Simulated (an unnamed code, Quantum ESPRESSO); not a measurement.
A Quantum ESPRESSO input for a self-consistent single point of CuAgO2 (C2/m, 4 atoms in the cell) (DFT, LDA (PZ), plane waves, GBRV 1.5 ultrasoft (LDA) pseudopotentials):

```fortran
&control
   calculation = 'scf',
   prefix = 'CuAgO2',
   outdir = './work',
   pseudo_dir = './',
   verbosity = 'high',
   tprnfor = .true.,
   tstress = .true.,
/
&system
   ibrav = 0,
   nat = 4,
   ntyp = 3,
   ecutwfc = 50,
   ecutrho = 400,
   occupations = 'smearing',
   smearing = 'fd',
   degauss = 0.0073499,
/
&electrons
   conv_thr = 1e-10,
   mixing_beta = 0.5,
/
ATOMIC_SPECIES
Cu    63.5460  cu_lda_v1.2.uspp.F.UPF
Ag   107.8682  ag_lda_v1.4.uspp.F.UPF
O     15.9990  o_lda_v1.2.uspp.F.UPF
CELL_PARAMETERS angstrom
   3.1485210000    -1.3563660000     0.0000000000
   3.1485210000     1.3563660000     0.0000000000
  -2.2746210000     0.0000000000     5.3080610000
ATOMIC_POSITIONS crystal
Cu    0.5000000000    0.5000000000    0.5000000000
Ag    0.0000000000    0.0000000000    0.0000000000
O     0.8754500000    0.8754500000    0.2837700000
O     0.1245500000    0.1245500000    0.7162300000
K_POINTS automatic
10 10 5  0 0 0
```

Question: Give the unnamed-code input for the same structure, mesh, smearing and functional.

Answer: One input that does it (others would too):

Unnamed-code input:
```yaml
crystal:
  lattice:
    - [3.148521, -1.356366, 0.000000]
    - [3.148521, 1.356366, 0.000000]
    - [-2.274621, 0.000000, 5.308061]
  atoms:
    - { symbol: Cu, position: [0.500000, 0.500000, 0.500000] }
    - { symbol: Ag, position: [0.000000, 0.000000, 0.000000] }
    - { symbol: O, position: [0.875450, 0.875450, 0.283770] }
    - { symbol: O, position: [0.124550, 0.124550, 0.716230] }
basis:
  ecutwfc: 420.0
kpoints:
  mp_grid:
    grid: [10, 10, 5]
hamiltonian:
  xc: lda
  pseudopotentials:
    paw: { folder: ./paw }
    kind: paw
scf:
  occupations:
    method: fermi_dirac
    width: 0.1
output:
  forces: true
  eigenvalues: true
  stress: true
```

Basis settings and potentials, where a program has them, do not carry over. This input uses DFT, LDA (PW92), plane waves, PAW files made with PBE. LDA parametrisations can differ slightly between programs.

The starting cell comes from a database of computed structures (which also holds hypothetical and non-ambient phases and stackings), without a prior relaxation at this level. Its lattice was rescaled by a random factor within 2.5 % of one. For this run, on top of that: lattice scaled by 0.98.
